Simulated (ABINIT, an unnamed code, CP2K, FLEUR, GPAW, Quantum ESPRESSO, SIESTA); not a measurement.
# One structure in several programs: PtAl2 (P1, 3 atoms in the cell)

Self-consistent single point, at a second geometry (atoms moved at random). First geometry:

```yaml
crystal:
  lattice:
    - [0.00000, 2.94407, 2.94407]
    - [2.94407, 0.00000, 2.94407]
    - [2.94407, 2.94407, 0.00000]
  atoms:
    - { symbol: Al, position: [0.25000, 0.25000, 0.25000] }
    - { symbol: Al, position: [0.75000, 0.75000, 0.75000] }
    - { symbol: Pt, position: [0.00000, 0.00000, 0.00000] }
```

Second geometry:
```
PtAl2
1.0
    0.00000     2.94407     2.94407
    2.94407     0.00000     2.94407
    2.94407     2.94407     0.00000
Al Pt
2 1
Direct
  0.25420   0.25266   0.25408
  0.75156   0.73483   0.75371
  0.99424   0.01251   0.99221
```

Shared settings, as the unnamed code writes them: kpoints.mp_grid.grid = 8 8 8; scf.occupations.method = fermi_dirac; scf.occupations.width = 0.136 eV. Potentials and cutoffs stand in the table.

```tsv
code	model	ΔF from the first geometry (meV/atom)	pressure (GPa)	largest force (eV/Å)	cutoff
Quantum ESPRESSO	PBE, PSlibrary ultrasoft (PBE) pseudopotentials	13.6	4.92	0.755	45 Ry
unnamed code	PBE, default PAW files	13.4	4.53	0.738	default
GPAW	PBE, GPAW PAW datasets PBE (gpaw-data 1.0.1)	13.6	5.04	0.755	550 eV
FLEUR	PBE, all-electron FLAPW (FLEUR), scalar-relativistic valence	13.6	–	0.757	Kmax 4.5 1/bohr
ABINIT	PBE, PAW (JTH v2.0 PBE PAW)	13.6	4.44	0.754	571 eV
CP2K	PBE, GPW, DZVP-MOLOPT-SR-GTH basis, GTH-PBE potentials (GTH_POTENTIALS)	13.7	4.52	0.754	grid 500 Ry
SIESTA	GGA PBE, numerical atomic orbitals DZP, PseudoDojo PBE standard norm-conserving potentials (rewritten from UPF to PSML)	15.0	5.25	0.822	grid 300 Ry
```

Size of the force on each atom (eV/Å): Sizes of forces hide their directions.

```csv
code,Al1,Al2,Pt3
Quantum ESPRESSO,0.368,0.686,0.755
unnamed code,0.362,0.673,0.738
GPAW,0.369,0.686,0.755
FLEUR,0.378,0.706,0.757
ABINIT,0.369,0.687,0.754
CP2K,0.369,0.687,0.754
SIESTA,0.402,0.748,0.822
```

A dash marks a value that a program does not give, or that is left out as unsure.

On the unnamed code's run: spin-orbit coupling is off. Spin polarisation is off.

The spread over the programs that give each value: ΔF from the first geometry within 1.6 meV/atom; pressure within 0.81 GPa; largest force within 0.084 eV/Å.

CP2K and SIESTA use small atom-centred bases, whose incompleteness enters pressures, forces and empty levels differently from a plane-wave cutoff. FLEUR treats all electrons, but the usual bases taken here (sphere radii, linearisation, local orbitals, empty states) were not tested for convergence, so the values are no reference for the others. The unnamed code's pressure is given at a fixed set of plane waves, as the other plane-wave codes print theirs; with its correction for the finite basis it is 4.59 GPa.

The starting cell has typed, rounded lattice constants, without a prior relaxation at this level. Its lattice was rescaled by a random factor within 2.5 % of one. For this run, on top of that: atoms moved at random.

Keys are those of the unnamed code.
